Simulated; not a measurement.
# Thickness series in Mg2Ge

Consider Mg2Ge in the anti-fluorite structure (space group Fm-3m, No. 225; a = 6.421 Å). Axes: x, y, z lie along the cube axes.

Free-standing slabs (3 atom(s) a layer) normal to [111] with 15 Å of vacuum; in-plane cell held at bulk.

Computed with DFT with PBE, PAW potentials and a 420 eV plane-wave cutoff, spin-orbit coupling left out.

Notes on the quantities. excess energy per area of both faces: slab less bulk energy over the cell's area: twice a surface energy.

```tsv
case	change of the spacing d12 from its bulk value of 0.927 Å	excess energy per area of both faces	smallest direct gap	thickness between the outermost nuclei	change of the spacing d23 from its bulk value of 0.927 Å
base	–	–	0.95 eV	–	–
1 layer	-15.0 %	–	–	1.57 Å	–
2 layers	-31.1 %	1.13 J/m²	0.73 eV	5.16 Å	+15.0 %
3 layers	-29.1 %	1.12 J/m²	0.71 eV	8.89 Å	+11.2 %
4 layers	-28.9 %	1.12 J/m²	0.73 eV	12.60 Å	+11.2 %
5 layers	-28.8 %	1.12 J/m²	0.75 eV	16.31 Å	+11.1 %
6 layers	-28.8 %	1.12 J/m²	0.76 eV	20.02 Å	+11.1 %
```

The excess energy carries the mismatch between the slab's and the bulk's meshes. Semilocal Kohn–Sham gaps tend to fall short of experiment. No phonon test of stability was made.
